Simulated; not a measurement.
# Electron-phonon data for Ag under load (space group P6_3/mmc)

Given:

```yaml
crystal:
  lattice:
    - [2.81899, 0.00000, 0.00000]
    - [-1.40949, 2.44132, 0.00000]
    - [0.00000, 0.00000, 4.66128]
  atoms:
    - { symbol: Ag, position: [0.33333, 0.66667, 0.25000] }
    - { symbol: Ag, position: [0.66667, 0.33333, 0.75000] }
```

Calculation: PBEsol, DFPT electron-phonon coupling, linearised Boltzmann equation (plane waves, PAW, scalar-relativistic). Condition of this run: hydrostatic pressure 5 GPa (the target of the relaxation). How the cell was made: relaxed with this functional, without spin-orbit coupling, then loaded as said.

```yaml
resistivity at 300 K: 1.82 (x), 1.82 (y), 1.71 (z) μΩ·cm
electron mean free path at 300 K (weighted by the current that each state carries): 46 (x), 46 (y), 52 (z) nm
resistivity times mean free path for one path shared by all states (from the Fermi surface's area): 7.8 (x), 7.8 (y), 8.5 (z) ×10⁻¹⁶ Ω·m²
electron-phonon coupling λ: 0.154
transport coupling λ_tr: 0.147 (x), 0.147 (y), 0.134 (z)
logarithmic_mean_phonon_energy: 12.2 meV
density of states at the Fermi level: 0.31 states/(eV·spin·cell)
drude_plasma_energy: 9.2 eV
```

A metal at this level (no band gap). Only scattering by harmonic phonons is included (no impurities, grain boundaries, electron-electron scattering or thermal expansion). Spin-orbit coupling is left out. The run warned that the eigensolver left some states short of its tolerance. Halving the electron mesh (36x36x20) moves the resistivity by up to 3 % at 300 K, the mean free path by up to 4 %, the coupling by up to 5 %. Smearing 0.20 eV; phonons on a 6x6x3 q mesh, which this run doesn't test and which matters most at low temperature.

Ag under load (space group P6_3/mmc) is not the form stable at room temperature and pressure; it is a metastable, high-pressure, high- or low-temperature or hypothetical form.
